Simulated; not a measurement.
A structure of MoTe2 on MoTe2 (MoTe2 trigonal-prismatic (1H)) off equilibrium:

```xyz
42
Lattice="9.2697 0.0000 0.0000 -4.6348 8.0278 0.0000 0.0000 0.0000 28.4900" Properties=species:S:1:pos:R:3 pbc="T T T"
Te     1.9864     0.3823     9.0000
Te     1.3242     3.8228     9.0000
Te     0.6621     7.2632     9.0000
Te     4.6348     2.6759     9.0000
Te     3.9727     6.1164     9.0000
Te     7.9454     1.5291     9.0000
Te    -1.9864     4.9696     9.0000
Mo     0.6621     1.9114    10.8100
Mo     0.0000     5.3518    10.8100
Mo     3.9727     0.7645    10.8100
Mo     3.3106     4.2050    10.8100
Mo     2.6485     7.6455    10.8100
Mo     6.6212     3.0582    10.8100
Mo    -3.3106     6.4987    10.8100
Te     1.9864     0.3823    12.6200
Te     1.3242     3.8228    12.6200
Te     0.6621     7.2632    12.6200
Te     4.6348     2.6759    12.6200
Te     3.9727     6.1164    12.6200
Te     7.9454     1.5291    12.6200
Te    -1.9864     4.9696    12.6200
Te     5.2970     6.1164    15.8700
Te     7.2833     0.3823    15.8700
Te    -1.3242     3.8228    15.8700
Te    -0.6621     7.2632    15.8700
Te     1.3242     1.5291    15.8700
Te     1.9864     4.9696    15.8700
Te     4.6348     2.6759    15.8700
Mo     5.9591     4.2050    17.6800
Mo     3.3106     6.4987    17.6800
Mo    -0.6621     1.9114    17.6800
Mo     0.0000     5.3518    17.6800
Mo    -2.6485     7.6455    17.6800
Mo     2.6485     3.0582    17.6800
Mo     5.2970     0.7645    17.6800
Te     5.2970     6.1164    19.4900
Te     7.2833     0.3823    19.4900
Te    -1.3242     3.8228    19.4900
Te    -0.6621     7.2632    19.4900
Te     1.3242     1.5291    19.4900
Te     1.9864     4.9696    19.4900
Te     4.6348     2.6759    19.4900
```

The numbers are results of PBE+D3(BJ) (plane waves to 420 eV, PAW), not measurements. No spin–orbit coupling; the runs are not spin-polarised. Its k-point mesh 4×4×1, Fermi–Dirac width 0.01 eV. A dipole correction is on.

What forces act on the atoms (eV/Å, in the order given)?


```
atom      Fx      Fy      Fz
----  ------  ------  ------
Te1    0.003   0.002  -0.081
Te2    0.007  -0.002  -0.081
Te3   -0.002   0.007  -0.081
Te4    0.000   0.000  -0.087
Te5    0.001  -0.004  -0.081
Te6   -0.004   0.001  -0.081
Te7   -0.005  -0.005  -0.081
Mo8    0.048  -0.022  -0.062
Mo9    0.000   0.000   0.056
Mo10   0.015  -0.035  -0.029
Mo11  -0.037   0.004  -0.029
Mo12  -0.004   0.052  -0.062
Mo13   0.023   0.030  -0.029
Mo14  -0.043  -0.030  -0.062
Te15   0.027  -0.176  -0.085
Te16  -0.084  -0.208  -0.133
Te17   0.222   0.031  -0.133
Te18   0.000   0.000  -0.783
Te19  -0.166   0.064  -0.085
Te20   0.139   0.111  -0.085
Te21  -0.138   0.177  -0.133
Te22   0.166   0.064   0.085
Te23  -0.027  -0.176   0.085
Te24   0.084  -0.208   0.133
Te25  -0.222   0.031   0.133
Te26  -0.139   0.111   0.085
Te27   0.138   0.177   0.133
Te28   0.000   0.000   0.783
Mo29   0.037   0.004   0.029
Mo30   0.043  -0.030   0.062
Mo31  -0.048  -0.022   0.062
Mo32   0.000   0.000  -0.056
Mo33   0.004   0.052   0.062
Mo34  -0.023   0.030   0.029
Mo35  -0.015  -0.035   0.029
Te36  -0.001  -0.004   0.081
Te37  -0.003   0.002   0.081
Te38  -0.007  -0.002   0.081
Te39   0.002   0.007   0.081
Te40   0.004   0.001   0.081
Te41   0.005  -0.005   0.081
Te42   0.000   0.000   0.087
```
